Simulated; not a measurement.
Results of r²SCAN-D4 (plane waves, PAW) for AlB2-type AlB₂.

Settings: plane-wave cutoff 560 eV, 24×24×18 k mesh (along the axes of the cell as run), Fermi–Dirac smearing 0.05 eV, scalar-relativistic PAW data made under PBE.

Properties against volume:

Shape and atoms are relaxed at each volume.

```tsv
V (Å³/atom)	P (GPa)	c (Å)	a (Å)
8.024	8.48	3.192	2.951
8.192	4.04	3.223	2.967
8.359	0.00	3.253	2.984
8.526	-3.66	3.282	3.000
8.693	-6.98	3.312	3.015
```

Note: the bulk modulus comes from volumes at which shape and atoms were relaxed.
